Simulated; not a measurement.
## Cu on the (0001) surface of alpha quartz (every outer O closed by H; a constructed slab, bottom: O), one in a cell of 22 Å², started at the site 'top O'

Host crystal: alpha quartz, with a band gap (PBE, scalar-relativistic without spin-orbit coupling).

Computed with PBE (plane waves to 420 eV, PAW).

Slab: 22 atoms, 9.4 Å thick at the start with caps and adatoms under the adsorbate (thin: gaps and levels are the slab's own); k 5x5x1, smearing 0.01 eV, dipole-corrected; 10 atoms held, the rest relaxed; no symmetry held; spin-polarised, ending with about 0.4 μB a cell, a value that depends on the mesh; orders that need a larger cell were not tried, no spin-orbit, no U, no dispersion correction. The slab shows no gap over 0.04 eV on its mesh. At the end it is bonded to O. In PBE this state lies 0.16 eV over the lowest of the starts that converged ('top H #2').

```yaml
adsorption energy against an atom of fcc Cu: 3.33 eV
work_function_of_the_top_face: 4.50 eV
change_of_the_step_from_the_bottom_to_the_top_vacuum_level_against_the_clean_slab: 0.60 eV
energy_released_by_relaxation: 0.29 eV
height of the binding atom over the mean of the host atoms within 0.3 Å of the top one: 148.8 pm
nearest_host_atoms_of_the_binding_atom: O at 2.08 Å, H at 2.19 Å, H at 2.61 Å
largest_move_of_a_host_atom: 0.70 Å
caution: the clean host was not checked against rearrangement in a larger or rattled cell
note: in the relaxation the adsorbate left its starting site by 0.6 Å
cost: roughly 40 core-minutes
```

A negative adsorption energy means that the adsorbate is more stable on the surface than in its reference.
